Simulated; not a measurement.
Adsorption energy and surface dipole of H on the 1x1 (0001) surface of Ti3Al (cut with top plane Al + 3 Ti), one in a 1x1 cell, started at the site 'top Ti', worked from the runs' numbers; total energies count from the potentials' own zero.

Host crystal: Ti3Al, a metal or without a clear band gap (PBE).

Method: PBE (plane waves to 420 eV, PAW).

Set-up: 17 atoms, 7.1 Å thick at the start under the adsorbate (thin: gaps and levels are the slab's own); mesh 6x6x1; 0.1 eV smearing; dipole correction on; 8 atoms held, the rest relaxed; held to the start's symmetry, so lower structures may exist; no spin, no spin-orbit, no U, no dispersion correction. At the end it is bonded to 3 Ti. In PBE it is, or lies within 0.03 eV of, the lowest of the starts that converged.

```
quantity                                                            value
----------------------------------------------------------  -------------
slab with the adsorbate                                     -32160.568 eV
clean slab, same cell and mesh                              -32143.495 eV
reference, ½ H2(g)                                             -15.872 eV
area of the cell                                                 28.69 Å²
change of the step from the bottom to the top vacuum level       0.033 eV
```

Q: What is the adsorption energy against this reference?

A: E(slab + adsorbate) − E(slab) − E(reference) = -1.20 eV, so in this state the adsorbate is more stable than in the reference, at a coverage of 3.49 a nm².
